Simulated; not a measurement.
PbI2 (R-3m, No. 166, 6 atoms in the cell; start mp-569595)

Level of theory: PBE-D3(BJ) (PAW).

Cell: relaxed at this level.

- interlayer binding energy = 12.4 meV/Å²
- layer repeat distance = 7.013 Å
- gap between the layers = 3.231 Å

Note: the relaxation could not lower the start's symmetry, so the cell can be a saddle point above a distorted one.

Spin–orbit coupling is not included; it can shift volumes and moduli of such heavy elements.

Static lattice: no zero-point or thermal effects.

It cost very roughly 17 core-minutes of CPU time.

A start named mp-… is a Materials Project structure, which need not be a measured phase.
